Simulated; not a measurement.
Take Ti in the hcp (Mg type) structure (space group P6_3/mmc, No. 194; a = 2.940 Å, c = 4.654 Å; relaxed with 0.1 eV smearing) as the base. Axes: x lies along a and z along c of the hexagonal cell.

Level of theory: PBE, PAW, 420 eV (scalar-relativistic without spin-orbit coupling).

For the base:

The pressure is 0.0 GPa and the shortest interatomic distance comes out as 2.880 Å.

Modification: the cell is compressed by 0.26 % along x with no lateral relaxation, atoms relaxed at fixed cell.

Question: What happens to the pressure and shortest interatomic distance?

Answer: The pressure (mean of the normal stresses, compression positive) goes from zero to 0.3 GPa; the shortest interatomic distance drops by 0.003 Å (2.880 Å → 2.877 Å).

The cells carry an imposed strain or load. No phonon test of stability was made. The final runs are not spin-polarised.
